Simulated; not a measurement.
A structure of (Ru,Mo) alloy cell Mo7Ru (hexagonal close-packed start) off equilibrium:

```
CELL_PARAMETERS angstrom
      0.00411    -4.46428    -4.46524
     -0.00411     4.46428    -4.46524
      6.30789    -0.01548     4.46524
ATOMIC_POSITIONS crystal
  Mo 0.62598 0.37629 0.25035
  Mo 0.24932 0.49952 0.99927
  Mo 0.74975 0.99995 0.99927
  Mo 0.37455 0.12529 0.75040
  Mo 0.49992 0.74920 0.49867
  Mo 0.99947 0.24875 0.49868
  Mo 0.12406 0.87437 0.25035
  Mo 0.87511 0.62585 0.75040
  Mo 0.50153 0.24996 0.50149
  Mo 0.12588 0.37383 0.24971
  Ru 0.62151 0.87599 0.24750
  Mo 0.24990 0.99945 0.99936
  Mo 0.37551 0.62582 0.75134
  Mo 0.87289 0.12373 0.74662
  Ru 0.00241 0.74942 0.50183
  Mo 0.75220 0.50256 0.00476
```

Level of theory: PBE (plane waves to 420 eV, PAW). No spin–orbit coupling; the runs are not spin-polarised. Its k-point mesh 6×6×6, Fermi–Dirac width 0.05 eV.

Problem. What forces act on the atoms (eV/Å, in the order given), and what is the pressure?

Solution. 
| atom | Fx | Fy | Fz |
|---|---|---|---|
| Mo1 | -0.248 | 0.121 | 0.274 |
| Mo2 | -0.206 | -0.044 | 0.305 |
| Mo3 | -0.206 | -0.044 | -0.305 |
| Mo4 | 0.203 | 0.009 | -0.338 |
| Mo5 | 0.308 | -0.115 | 0.219 |
| Mo6 | 0.308 | -0.115 | -0.219 |
| Mo7 | -0.248 | 0.121 | -0.274 |
| Mo8 | 0.203 | 0.009 | 0.338 |
| Mo9 | 0.317 | 0.318 | 0.000 |
| Mo10 | -0.344 | -0.194 | 0.000 |
| Ru11 | -0.271 | 0.423 | 0.000 |
| Mo12 | -0.417 | 0.236 | 0.000 |
| Mo13 | 0.375 | -0.220 | 0.000 |
| Mo14 | -0.178 | 0.278 | 0.000 |
| Ru15 | 0.301 | -0.457 | 0.000 |
| Mo16 | 0.104 | -0.327 | 0.000 |

Pressure: -2.37 GPa.
